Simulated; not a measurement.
Band offset of MgTe/CdTe (001) on CdTe by the potential line-up, from a (001) superlattice of 6 double layers of MgTe and 6 of CdTe (both in the zinc blende type), in-plane lattice that of CdTe strained by +2 %; the cell holds Mg6Te12Cd6 (MgTe held in this type, which need not be the stable form). Offsets are the edge of CdTe less that of MgTe.

Levels used, each named beside its values: PBE (plane waves to 420 eV, PAW); HSE06 (plane waves to 420 eV, PAW). Geometries and values that name no level are of the first. No spin–orbit coupling; with elements this heavy it can move edges by tenths of an eV. Its k-point mesh 5×5×1, Fermi–Dirac width 0.01 eV. HSE06 ran on meshes of its own (4×4×3); its edges and gaps are taken over the mesh and over extra points off it, mostly where PBE has its edges.

| quantity (eV) | MgTe | CdTe |
|---|---|---|
| valence edge over the bulk's mean potential (HSE06) | -0.899 | -0.645 |
| conduction edge over the same (HSE06) | 1.998 | 0.634 |

In the superlattice the mean electrostatic potential energy in CdTe lies +0.281 eV against that in MgTe (PBE).

Q: Work out the offsets and the type of alignment.

A: Valence: -0.645 − (-0.899) + (+0.281) = +0.54 eV. Conduction: 0.634 − (1.998) + (+0.281) = -1.08 eV. The junction is type I (straddling).
